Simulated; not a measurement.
A constructed model of the (100) surface of fcc Ir, a pseudomorphic layer of Rh in the host's stacking (bottom of the slab: a bare face, its two planes held)

Calculation: PBE (plane waves to 420 eV, PAW).

Model: 7-atom slab, 11.9 Å thick at the start, 14x14x1 mesh, Fermi-Dirac 0.1 eV, dipole correction, 2 atoms held, the rest relaxed; symmetry of the start imposed; no spin, no spin-orbit, no U. It is one candidate, not shown to be the stable structure of the face.

The work function of the top face is 4.99 eV and the energy released by relaxation is 0.51 eV. That energy hangs on the chosen start, in which the Rh layer sat 0.40 Å further out than where it relaxed to; it isn't the relaxation energy of a face cut from the bulk. The cost comes out as about 2.4 core-minutes (a rough figure).
